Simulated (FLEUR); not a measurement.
Input and output of a self-consistent single point for LuCl₃ (P6_3/mmc, 8 atoms in the cell) (FLEUR).

Computed with FLEUR with LDA (Perdew-Zunger), all-electron FLAPW (FLEUR), scalar-relativistic valence.

The change in words: lattice scaled by 0.98. Reference geometry:
```
CELL_PARAMETERS angstrom
      9.50178     0.00000     0.00000
     -4.75089     8.22878     0.00000
      0.00000     0.00000     3.48646
ATOMIC_POSITIONS crystal
  Lu 0.66667 0.33333 0.25000
  Lu 0.33333 0.66667 0.75000
  Cl 0.78410 0.21590 0.75000
  Cl 0.21590 0.78410 0.25000
  Cl 0.56820 0.78410 0.25000
  Cl 0.43180 0.21590 0.75000
  Cl 0.78410 0.56820 0.75000
  Cl 0.21590 0.43180 0.25000
```

Reference input (self-consistent single point, DFT, LDA (Perdew-Zunger), all-electron FLAPW (FLEUR), scalar-relativistic valence): Kmax = 4.4 1/bohr; GmaxXC = 17.6 1/bohr; xcFunctional = pz; jspins = 1; l_soc = F; mode = hist; fermiSmearingEnergy = 0.0001 Htr; mesh (inpgen div1-3) = 2 2 5; inpgen gamma flag = true; Gmax = 17.6 1/bohr; numbands = 0; maxIterBroyd = 25. This run's input differs from it in these lines:

```diff
@@ -3,5 +3,5 @@
 &input film=f /
-9.5017757708 0.0000000532 0.0000000000
--4.7508879314 8.2287791719 0.0000000000
-0.0000000000 0.0000000000 3.4864600000
+9.3117397728 0.0000000527 0.0000000000
+-4.6558699321 8.0642031704 0.0000000000
+0.0000000000 0.0000000000 3.4167310000
 1.8897261246
@@ -50,5 +50,5 @@
          <bravaisMatrix>
-            <row-1>   17.9557539041720595     0.0000001005334298     0.0000000000000000</row-1>
-            <row-2>   -8.9778770390134319    15.5501389747037830     0.0000000000000000</row-2>
-            <row-3>    0.0000000000000000     0.0000000000000000     6.5884545443729161</row-3>
+            <row-1>   17.5966379141370268     0.0000000995885668     0.0000000000000000</row-1>
+            <row-2>   -8.7983190434289966    15.2391354051870263     0.0000000000000000</row-2>
+            <row-3>    0.0000000000000000     0.0000000000000000     6.4566858314306819</row-3>
          </bravaisMatrix>
```

The program printed (abridged):

```
 Iteration:     1   Distance:       6.95269888 me/bohr^3
 Iteration:     2   Distance:       6.20403212 me/bohr^3
 Iteration:     3   Distance:       3.46348634 me/bohr^3
 Iteration:     4   Distance:       1.86402723 me/bohr^3
 Iteration:     5   Distance:       1.58604388 me/bohr^3
   [... 7 lines left out ...]
 Iteration:    13   Distance:       0.00044089 me/bohr^3
 Iteration:    14   Distance:       0.00008530 me/bohr^3
 Iteration:    15   Distance:       0.00003752 me/bohr^3
 Iteration:    16   Distance:       0.00000259 me/bohr^3
 Reset of history
 Run finished successfully
 Stop message:
   Structural relaxation: new displacements generated

[file out, last iteration]
             iter=     17
[...]
          total density-effective poten   -5.4664276360E+04
          total charge density-energy d   -7.4806413889E+02
 Updated energy parameters for spin:           1
[...]
 fermi energy and band-weighting factors:

[...]
FERMIE:
          first approx. to ef    (T=0)  :   0.002079 htr   (energy of the highest occ. eigenvalue)
          number of occ. states  (T=0)  :        276
          first approx. to seigv (T=0)  : -29.464332 htr
          sum of weights of occ. states :  46.000000
          sum of semicore charge        :   0.000000 e
FERHIS:  Fermi-Energy by histogram:
          bandgap                     :   0.122902 htr
   [... lines left out ...]
          charge neutrality (T=0)     :   0.000000    (zero if the highest occ. eigenvalue is "entirely" occupied)
 Direct bandgap for spin            1 :   0.12318027955910271       Htr
 ---->    free energy=                    -31906.4756303444 htr
   [... lines left out ...]
      extrapolation for T->0
 ---->    total electron energy=          -31906.4756303444 htr
 ***** TOTAL FORCES ON ATOMS *****
 TOTAL FORCE FOR ATOM TYPE=  1  X= -8.798   Y=  5.080   Z=  1.614
                       FX_TOT= 0.000000 FY_TOT= 0.000000 FZ_TOT= 0.000000
 TOTAL FORCE FOR ATOM TYPE=  2  X= -5.699   Y=  3.290   Z= -1.614
                       FX_TOT= 0.004054 FY_TOT=-0.002341 FZ_TOT= 0.000000
```

The run converged in 16 iterations. FLEUR gives forces in its relaxation mode, with a further iteration, so its stop message speaks of a relaxation. Against the reference run the free energy falls by 10.9 meV/atom, the largest force goes from 0.329 to 0.241 eV/Å and the gap on the mesh goes from 3.380 to 3.344 eV.

The starting cell comes from a database of computed structures (which also holds hypothetical and non-ambient phases and stackings), without a prior relaxation at this level. Its lattice was rescaled by a random factor within 2.5 % of one. For this run, on top of that: lattice scaled by 0.98. Spin-orbit coupling is off. Values depend on the basis (sphere radii, cutoffs, local orbitals), which need not be converged.

Cost on one core of a shared machine: roughly 8 min.
